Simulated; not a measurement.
Input for TaSe2 alone, frozen as in the stack (TaSe2 trigonal-prismatic (1H)):

Input:
```yaml
crystal:
  lattice:
    - [3.437426026, 0.0, 0.0]
    - [-1.718713013, 2.976898262, 0.0]
    - [0.0, 0.0, 28.08]
  atoms:
    - { symbol: Se, position: [0.666666667, 0.333333333, 0.320148925] }
    - { symbol: Ta, position: [0.333333333, 0.666666667, 0.380155381] }
    - { symbol: Se, position: [0.666666667, 0.333333333, 0.439700045] }
  symmetry: { detect: true }
basis:
  ecutwfc: 500
  ecutrho_ratio: 4
  xc_grid: 4
kpoints:
  mp_grid: { grid: [15, 15, 1] }
hamiltonian:
  xc: r2scan
  dispersion: none
  pseudopotentials: { kind: paw }
scf:
  n_extra_bands: 15
  occupations: { method: fermi_dirac, width: 0.05 }
  convergence: { dr2_threshold: 0.000000001 }
output:
  eigenvalues: true
efield:
  axis: 3
  dipole_correction: true
```

These are r2SCAN (plane waves to 500 eV, PAW) values and carry that method's errors. Scalar-relativistic, without spin–orbit coupling; the runs are not spin-polarised. Its k-point mesh 15×15×1, Fermi–Dirac width 0.05 eV. A dipole correction is on.

Question: Write the closing report of this run, without the band table and long remarks, to eight decimals at most.

Answer: 
```
SCF converged after 12 iterations
an eigenvalue changed by more than its tolerance at an iteration that met the thresholds in force, so the SCF went on 2 times, its first undamped step at …
Free energy (F): -20903.300542 eV
Harris-Foulkes:  -20903.300542 eV  (|F-HF|=1.08e-9)
Internal energy: -20903.279968 eV  (E = F + TS)
E sigma→0 (E₀):  -20903.290255 eV
Entropy (-TS):   -0.020574 eV (-6.858 meV/atom)
Fermi energy:    -1.707704 eV
Dipole field:    D = 0.000833 V/Å  (p = 0.001322 e·Å, saw-weighted, corrected)
Work function:   Φ+ = 5.4874 eV   Φ− = 5.5108 eV
Levels:          The Fermi level and band energies are counted from a zero that moves with the ramp; work functions are not
--- Per-component energies (eV) ---
  E_band       = -1484.394337
  E_kinetic    = 605.214566
  E_local      = -61025.092547  (includes V_loc(G=0)·N_el)
  E_nonlocal   = -1176.602166
  E_hartree    = 30115.553460
  E_xc         = -401.707833
  E_vxc        = -434.426880  (∫ρ·V_xc dr)
  E_paw        = -12272.673848  (= ΣΔE_a)
  E_vpaw       = 293.742574  (= ΣTr[D̂ρ^β])
  E_aug_tail   = -0.000332  (compensation charges beyond the density's cutoff)
  E_vtau       = 21.662410  (kinetic-family band-sum trace: ∫τ·v_τ [+ j·A + Jᵃ·Aᵃ] dr)
  E_efield     = 0.000001  (sawtooth field / dipole correction)
  E_vefield    = -0.000069  (∫n·V_field dr)
  E_ewald      = 23256.314553
  E_core_change = -4.285821  (= ΣΔE_core)
  E_smearing   = -0.020574  (= −TS)
  E_closure    = 0.000000  (closes the sum)
  Σ components = -20903.300542   (vs F -20903.300542, Δ=0.00e0)
```

Cost: around 40 core-seconds (rough).
